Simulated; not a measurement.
## A self-consistent single point of a (100) slab of Cr (cut from a parent of space group no. 229; 6 atoms in the cell) with the program

Level of theory: PBEsol, PAW files made with PBE (plane waves).

Input:

Input:
```yaml
# Cr
crystal:
  lattice:
    - [2.903904, 0.000000, 0.000000]
    - [0.000000, 2.903904, 0.000000]
    - [0.000000, 0.000000, 19.200000]
  atoms:
    - { symbol: Cr, position: [0.000000, 0.000000, 0.387500], spin: 3.0 }
    - { symbol: Cr, position: [0.500000, 0.500000, 0.312500], spin: 3.0 }
    - { symbol: Cr, position: [0.000000, 0.000000, 0.537500], spin: 3.0 }
    - { symbol: Cr, position: [0.500000, 0.500000, 0.462500], spin: 3.0 }
    - { symbol: Cr, position: [0.000000, 0.000000, 0.687500], spin: 3.0 }
    - { symbol: Cr, position: [0.500000, 0.500000, 0.612500], spin: 3.0 }
basis:
  ecutwfc: 420.0 eV
kpoints:
  mp_grid: { grid: [7, 7, 1] }
hamiltonian:
  xc: pbesol
  pseudopotentials: { paw: { folder: ./paw }, kind: paw }
magnetization:
  spin_polarized: true
efield:
  axis: 3
  dipole_correction: true
scf:
  occupations: { method: gaussian, width: 0.05 eV }
output:
  forces: true
  eigenvalues: true
```

Log, with long lists cut:

```
WARN dft: RAYON_NUM_THREADS=1 ignored (pool sized by the plan → 1); use --threads N
Pseudopotentials: kind: paw
Pseudopotential: Cr, paw, valence charge 14
Crystal: 6 atoms, lattice volume = 161.907 Å³
Basis set: ecut = 420 eV, 3141 PW (Γ), exchange–correlation on 40×40×270 points (8 copies of the dense FFT grid, shifted against one another)
Bands: 62, of which v1, the nominal top of the filled ones, is band 42 counted from 1 (41 counted from 0)
Symmetry: 8 space group operations
k-points: 10 of 49
PAW frozen core: Cr, regenerated for the run's functional, and the local potential with it
Initial density: superposition of atomic densities (neutral atoms: chi_scale 0, normalization atom)
Starting moments: Σ|m| = 18 μB on 6 of 6 sites
Initial wavefunctions: pseudopotential atomic-orbital guess
Eigensolver: davidson
Functional: x = pbesol(κ = 0.804, μ = 0.12345679012345678), c = pbesol(β = 0.046)
SCF iter   1: F=—  HF=-20107.009051 eV  |F-HF|=—  |Δ(HF+E_count)|=         —  Δρ=1.98e-1 (↑1.98e-1 ↓9.03e-2)  dr2=4.85e1  dr2_m=2.67e1  M=3.138 μB ∫|m|=3.203 μB  β_m=0.36  ethr=3.10e-3  p=0.000 e·Å  D=1.26e-13 V/Å  ΔV_dip=-0.00 eV  [...]
Mixer restart at iter 1: flushing history
all-band conjugate gradients solve this SCF's bands
efield: sawtooth ramp at fractional position 0.9500 (placed from the atoms, in the widest stretch of the axis that holds none …
preconditioner: auto → LDOS
spin=Collinear: LDOS preconditioning applied to the charge; magnetization (m = ρ↑ − ρ↓) channel mixes plain (no charge-response kernel on spin).
   [... lines left out ...]
SCF iter  12: F=—  HF=-20090.862072 eV  |F-HF|=—  |Δ(HF+E_count)|=   7.57e-8  Δρ=3.19e-6 (↑3.19e-6 ↓2.35e-6)  dr2=2.43e-8  dr2_m=9.22e-9  M=4.550 μB ∫|m|=9.505 μB  β_m=0.84  ethr=4.27e-10  p=0.000 e·Å  D=1.70e-7 V/Å  ΔV_dip=-0.00 eV  [...]
SCF iter  13: F=-20090.862072 eV  HF=-20090.862072 eV  |F-HF|=2.01e-8  |Δ(HF+E_count)|=   1.36e-9  Δρ=1.25e-6 (↑1.25e-6 ↓1.08e-6)  dr2=1.52e-8  dr2_m=5.63e-10  M=4.550 μB ∫|m|=9.505 μB  ethr=2.90e-11  p=0.000 e·Å  D=4.60e-8 V/Å  ΔV_dip=-0.00 eV  [...]
WARN: efield: at this solve's end the planar-averaged density reaches 7.48e-5 e/Å³ inside the ramp window [0.8979, 0.1021] (bound 1e-5 e/Å³) …
SCF 1 converged in 13 iterations: F = -20090.862072 eV  dr2 = 1.52e-8
WARN: the starting moments were not kept: 2 of 6 ended reversed and 4 kept their direction, counting a site from 0.1 μB …
WARN: an SCF from antiferromagnetic starting moments (3.00, -3.00, 3.00, -3.00, 3.00, -3.00 Bohr magnetons, atom by atom) was not made, by what the run has …
SCF converged after 13 iterations
Magnetization: 4.5497 μB (44.2749 up, 39.7251 down)
Absolute magnetization: 9.5054 μB (∫|ρ↑−ρ↓|, with the PAW one-centre terms)
Spin contamination: 1.3937 ħ² per cell (⟨S²⟩ above its minimum at these occupations)
Per-site moments (μB) at R_I (Å): [(-1.1326667459636668, 1.0345389161090461), (2.637248351147103, 1.0345389161090461), (0.3637158676748117, 1.0345389161090455), (0.36372152722319245, 1.0345389161090455), (2.6372382344434495, 1.0345389161090461), [...]
Free energy (F): -20090.862072 eV
Harris-Foulkes:  -20090.862072 eV  (|F-HF|=2.01e-8)
Internal energy: -20090.851143 eV  (E = F + TS)
E sigma→0 (E₀):  -20090.856607 eV
   [... lines left out ...]
Fermi energy:    6.321443 eV
Levels:          The Fermi level and band energies are counted from a zero that moves with the ramp; work functions are not
   [... lines left out ...]
  atom   2  Cr    -0.00000000     0.00000000     0.83239417
  atom   3  Cr    -0.00000000     0.00000000    -0.10378700
  atom   4  Cr     0.00000000     0.00000000     0.10376338
  atom   5  Cr    -0.00000000     0.00000000    -0.83239182
  atom   6  Cr    -0.00000000     0.00000000     0.12112819
  max |Σ_I F_I| component: 4.53e-5 eV/Å
--- Band table (eV; the first three rows and the last of 20) ---
  k-point 0 ↑: bands = ["-66.1460", "-66.1460", "-65.5775", "-65.4307", "-64.5229", "-64.5226", "-37.7318", "-37.7311", "-37.5010", "-37.5010", "-37.5008", "-37.5008", "-37.1081", "-37.0372", "-37.0372", "-36.8646", "-36.7652", "-36.7652", [...]
  k-point 1 ↑: bands = ["-66.1431", "-66.1431", "-65.5670", "-65.4345", "-64.5222", "-64.5218", "-37.7326", "-37.7316", "-37.5276", "-37.5276", "-37.4966", "-37.4964", "-37.1194", "-37.0876", "-37.0186", "-36.8420", "-36.7842", "-36.7723", [...]
  k-point 2 ↑: bands = ["-66.1365", "-66.1365", "-65.5391", "-65.4471", "-64.5206", "-64.5200", "-37.7350", "-37.7334", "-37.5870", "-37.5866", "-37.4866", "-37.4866", "-37.1687", "-37.1580", "-36.9685", "-36.8230", "-36.8132", "-36.7961", [...]
  k-point 9 ↓: bands = ["-65.7083", "-65.7082", "-65.0849", "-65.0776", "-63.3224", "-63.3224", "-37.3434", "-37.3359", "-37.3134", "-37.3113", "-37.1470", "-37.1441", "-36.7560", "-36.7433", "-36.5380", "-36.5190", "-36.3822", "-36.3814", [...]
```

The run converged in 13 iterations.

The starting cell was generated: these elements placed on a structure prototype, without a prior relaxation; it need not be a known phase or ordering of this composition. The slab is cut from that crystal, and its faces are unrelaxed. Its lattice was rescaled in the plane by a random factor within 2.5 % of one. The magnetic order is the one reached from the typed start; others were not searched systematically. The program warned that a starting moment was not kept. The start was ferromagnetic, and the run ended with both surface layers parallel and the layers just below them reversed. The program warned that no SCF was made from antiferromagnetic starting moments, alternating from layer to layer, so that order, the one expected for Cr, was not compared and may lie lower.

These are the values that this program gave, and no reference: magnetic slabs can end in a higher state.
